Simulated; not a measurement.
# How a calculation on K2PdF6 (P-3m1, 9 atoms in the cell) responds to its settings

```
K2PdF6
1.0
    5.69203     0.00000     0.00000
   -2.84601     4.92944     0.00000
    0.00000     0.00000     4.60172
K Pd F
2 1 6
Cartesian
  0.00000   3.28630   3.29907
  2.84602   1.64315   1.30265
  0.00000   0.00000   0.00000
  4.29538   0.80636   3.55580
 -1.44936   4.12308   1.04592
  2.84601   3.31673   3.55580
  0.00000   1.61272   1.04592
  1.39665   0.80636   3.55580
  1.44936   4.12308   1.04592
```

Base run A: the program with r2SCAN, default PAW files made with PBE, self-consistent single point.

Its settings: kpoints.mp_grid.grid = 5 5 5; hamiltonian.xc = r2scan; hamiltonian.pseudopotentials = {kind: paw} (the program's default PAW files); scf.occupations.method = fixed.

The starting cell comes from a database of computed structures (which also holds hypothetical and non-ambient phases and stackings), without a prior relaxation at this level. The program's pressure includes its estimate of the finite-basis (Pulay) stress.

A dash stands where there is no value to compare (another energy zero or no entropy term, no result, no spin, no clean gap, or a mesh too coarse for one). 

Runs:
- B: hamiltonian.xc: r2scan → pbesol; hamiltonian.dispersion: default → d3bj [PBEsol-D3BJ]
- C: hamiltonian.dispersion: default → d3bjatm [r2SCAN-D3BJ-ATM]
- D: hamiltonian.dispersion: default → d4 [r2SCAN-D4]

```
run  pressure (GPa)  largest force (eV/Å)  gap on the mesh (eV)  dispersion energy (eV/atom)
---  --------------  --------------------  --------------------  ---------------------------
A             -0.13                 0.107                 2.635                            –
B             -1.33                 0.145                 2.121                       -0.123
C             -0.68                 0.107                 2.635                       -0.057
D             -0.55                 0.107                 2.635                       -0.038
```

Run B against A: The pressure goes from -0.13 to -1.33 GPa, the largest force goes from 0.107 to 0.145 eV/Å and the gap on the mesh goes from 2.635 to 2.121 eV.

Run D against A: The pressure goes from -0.13 to -0.55 GPa, the largest force stays at 0.107 eV/Å and the gap on the mesh stays at 2.635 eV.

Run C against A: The pressure goes from -0.13 to -0.68 GPa, the largest force stays at 0.107 eV/Å and the gap on the mesh stays at 2.635 eV.

Left out of this page: 1 run of the series unsound by tests on forces, stress, charge or solver warnings; 1 run of the series held back from this collection.

Keys are those of the program.
